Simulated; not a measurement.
Starting geometry of a relaxation of a model of amorphous Al28O44Hf, as a machine-learned potential (CHGNet) left it. It is a model cell: composition and starting density were chosen by hand, and all elements were melted together.

```
CELL_PARAMETERS angstrom
      9.29303     0.00000     0.00000
      0.00000     9.29303     0.00000
      0.00000     0.00000     9.29303
ATOMIC_POSITIONS crystal
  Al 0.10666 0.15123 0.67106
  Al 0.19840 0.61819 0.39071
  Al 0.68619 0.33552 0.95427
  Al 0.46664 0.49566 0.19665
  Al 0.56898 0.17058 0.76176
  Al 0.12578 0.92070 0.22276
  Al 0.38236 0.91942 0.74131
  Al 0.85142 0.08116 0.42421
  Al 0.75201 0.91115 0.82146
  Al 0.17637 0.33308 0.22870
  Al 0.87045 0.73406 0.29728
  Al 0.75433 0.02493 0.13443
  Al 0.99465 0.44959 0.78453
  Al 0.82142 0.69478 0.65790
  Al 0.47517 0.79969 0.20683
  Al 0.64498 0.58108 0.41867
  Al 0.83366 0.38674 0.22685
  Al 0.03977 0.87294 0.57399
  Al 0.59667 0.87190 0.50248
  Al 0.58725 0.23565 0.43097
  Al 0.68626 0.61782 0.00151
  Al 0.52295 0.60591 0.74802
  Al 0.03686 0.63966 0.06734
  Al 0.30006 0.34960 0.57424
  Al 0.23132 0.63158 0.73291
  Al 0.89471 0.17952 0.92823
  Al 0.31430 0.02865 0.42132
  Al 0.14446 0.96066 0.90219
  O  0.38278 0.73572 0.79373
  O  0.50639 0.26172 0.60769
  O  0.67300 0.44628 0.11886
  O  0.74952 0.20024 0.80048
  O  0.18020 0.93424 0.71211
  O  0.10616 0.58638 0.88010
  O  0.33143 0.00752 0.92099
  O  0.87212 0.79143 0.48633
  O  0.52367 0.21857 0.94745
  O  0.78396 0.25821 0.37319
  O  0.62103 0.76583 0.33912
  O  0.88163 0.52435 0.66061
  O  0.06288 0.12815 0.86345
  O  0.34503 0.35909 0.13664
  O  0.84781 0.68632 0.09526
  O  0.14788 0.68667 0.56702
  O  0.88415 0.95790 0.26418
  O  0.32769 0.92310 0.22470
  O  0.41440 0.90788 0.53955
  O  0.69129 0.73031 0.83927
  O  0.36575 0.50552 0.66925
  O  0.83263 0.98996 0.96810
  O  0.89317 0.37823 0.92459
  O  0.14105 0.93564 0.41367
  O  0.57742 0.97545 0.75112
  O  0.21036 0.42105 0.40565
  O  0.91383 0.84574 0.73590
  O  0.57420 0.96888 0.13419
  O  0.51659 0.65931 0.08374
  O  0.54159 0.43013 0.37311
  O  0.07016 0.70621 0.26482
  O  0.12795 0.34460 0.69306
  O  0.80137 0.21177 0.10425
  O  0.44441 0.15068 0.32986
  O  0.81508 0.54950 0.34467
  O  0.10024 0.84193 0.04168
  O  0.67286 0.04194 0.47524
  O  0.62281 0.67591 0.58845
  O  0.36336 0.64337 0.29602
  O  0.25515 0.16253 0.54927
  O  0.17237 0.14012 0.18621
  O  0.02380 0.43752 0.16982
  O  0.96662 0.07287 0.57020
  O  0.61339 0.48614 0.86095
  Hf 0.39741 0.12095 0.10717
```

These are PBE, scalar-relativistic without spin-orbit coupling (plane waves to 420 eV, PAW) values and carry that method's errors. Sampling: the zone centre alone; Fermi-Dirac width 0.02 eV; no spin polarisation. The cell is held.

Bonds are counted up to Al-Al 2.66 Å, Al-O 2.46 Å, Al-Hf 3.00 Å, O-O 1.58 Å, O-Hf 2.65 Å, Hf-Hf 3.34 Å. Two cations that share two anions don't count as bonded, nor two that share one unless they lie closer than Al-Al 2.59 Å, Al-Hf 2.92 Å, Hf-Hf 3.25 Å.

Question: What does the relaxation do?

Answer: The energy falls by 7 meV/atom in 13 steps, and the largest force component goes from 0.51 to 0.008 eV/Å. The calculation finished and met its thresholds. Stress components of up to 4.7 GPa stay. Mean coordination at one set of cut-offs (metal atoms count anions alone where O, N, F or Cl are present): Al 4.75 to 4.64, O 3.18 to 3.11, Hf 7.00 to 7.00.

Question: How do the atoms move (Å, apart from the cell's own change and a common shift)?

Answer: 
| atom | dx | dy | dz |
|---|---|---|---|
| Al11 | 0.30 | -0.63 | -0.06 |
| O70 | -0.23 | -0.38 | 0.52 |
| Al14 | 0.09 | -0.16 | -0.52 |
| Al16 | -0.47 | 0.18 | -0.09 |
| O36 | 0.30 | -0.17 | -0.35 |
| O59 | 0.23 | -0.36 | -0.22 |
| O33 | -0.05 | -0.44 | 0.12 |
| Al23 | 0.10 | 0.40 | -0.20 |
| O55 | -0.26 | -0.10 | -0.34 |
| O67 | 0.26 | -0.02 | 0.27 |
| O45 | 0.19 | 0.32 | -0.07 |
| O63 | -0.36 | -0.05 | 0.10 |
| Al6 | -0.08 | 0.34 | -0.01 |
| Al1 | -0.16 | 0.28 | -0.11 |
| O48 | -0.16 | 0.03 | 0.25 |
| O64 | -0.08 | 0.25 | 0.02 |
| Al17 | -0.18 | -0.14 | 0.11 |
| O39 | -0.09 | 0.22 | 0.07 |
| Al25 | 0.05 | 0.23 | -0.05 |
| O34 | 0.02 | 0.21 | -0.04 |
| O41 | -0.03 | 0.02 | -0.19 |
| O60 | 0.03 | 0.18 | 0.01 |
| O38 | -0.16 | -0.08 | 0.03 |
| Al2 | 0.15 | -0.09 | 0.01 |
| O51 | 0.15 | 0.02 | 0.08 |
| O46 | -0.02 | -0.01 | -0.17 |
| Al22 | 0.09 | 0.08 | 0.11 |
| O65 | 0.02 | 0.00 | 0.16 |
| O54 | 0.14 | -0.06 | 0.05 |
| O43 | 0.10 | -0.13 | 0.01 |
| O29 | 0.09 | 0.03 | 0.13 |
| O49 | 0.07 | 0.14 | -0.01 |
| O61 | -0.11 | -0.02 | -0.11 |
| O35 | -0.05 | 0.12 | -0.09 |
| Al24 | 0.10 | 0.05 | 0.10 |
| O50 | 0.07 | -0.02 | -0.13 |
| Al9 | -0.02 | -0.15 | -0.02 |
| Al13 | 0.03 | 0.13 | 0.07 |
| Al19 | -0.07 | 0.06 | 0.12 |
| O32 | 0.03 | 0.14 | -0.03 |
| O47 | -0.07 | 0.04 | 0.13 |
| O57 | 0.00 | -0.05 | 0.14 |
| O68 | -0.03 | 0.01 | 0.13 |
| Al12 | 0.10 | -0.04 | -0.09 |
| Al10 | -0.05 | -0.05 | 0.12 |
| O58 | -0.09 | -0.10 | 0.01 |
| Al27 | 0.00 | 0.03 | 0.12 |
| Al28 | -0.01 | 0.08 | -0.08 |
| Al18 | 0.06 | -0.05 | -0.09 |
| O31 | -0.08 | -0.08 | 0.03 |
| O44 | 0.01 | -0.06 | -0.10 |
| Al15 | 0.05 | 0.10 | -0.02 |
| Al7 | 0.03 | -0.01 | 0.10 |
| Al21 | -0.02 | -0.05 | 0.09 |
| O52 | 0.09 | -0.03 | -0.04 |
| Al4 | 0.00 | -0.10 | -0.01 |
| O56 | 0.07 | 0.02 | -0.07 |
| O71 | 0.04 | -0.01 | -0.08 |
| O62 | -0.02 | -0.07 | 0.05 |
| O66 | 0.04 | 0.08 | 0.01 |
| O40 | -0.04 | -0.07 | 0.04 |
| Al20 | -0.06 | 0.00 | 0.06 |
| O30 | -0.06 | 0.01 | 0.06 |
| O42 | -0.08 | -0.01 | 0.01 |
| Al5 | 0.07 | -0.01 | 0.00 |
| Al26 | 0.01 | 0.04 | -0.05 |
| O72 | 0.02 | -0.02 | 0.05 |
| Al8 | -0.05 | 0.00 | -0.02 |
| Hf73 | 0.04 | 0.00 | -0.02 |
| O37 | -0.01 | -0.01 | -0.03 |
| Al3 | -0.01 | -0.03 | 0.01 |
| O69 | 0.01 | 0.01 | -0.03 |
| O53 | 0.02 | 0.00 | 0.02 |
